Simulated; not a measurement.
## Sb on the Si site (3C silicon carbide host)

Calculation: PBE, PAW (plane waves to 420 eV). The supercell holds 64 host sites (2×2×2 repeats of the unit cell), with a 2×2×2 shifted k-point sampling for the final energies. Site at the start: the Si site. Finite-size correction: monopole term and site-potential alignment. Dielectric constants: PBE linear response of the host. Host gap at this level: 1.37 eV. Finite-size and sampling errors can reach tenths of an eV here. The semilocal functional narrows the gap, so deep levels can fall outside it. Spin–orbit coupling is left out; of the elements here only Sb is heavy. Each state is the lowest found from its start.

| charge | moment (μB) | largest move off a lattice site (Å) | image correction with alignment (eV) |
|---|---|---|---|
| +1 | not spin-polarised | 0.17 | 0.53 |
| 0* | 1.0 | 0.18 | – |
| −1* | not spin-polarised | 0.18 | – |

* At this level the carrier isn't localised at the defect: at charge 0 electrons occupy the conduction band; at charge −1 electrons occupy the conduction band. Such a state is shallow or no state of the defect, and this cell gives it no level.

Flagged in the runs: a doubtful potential alignment.
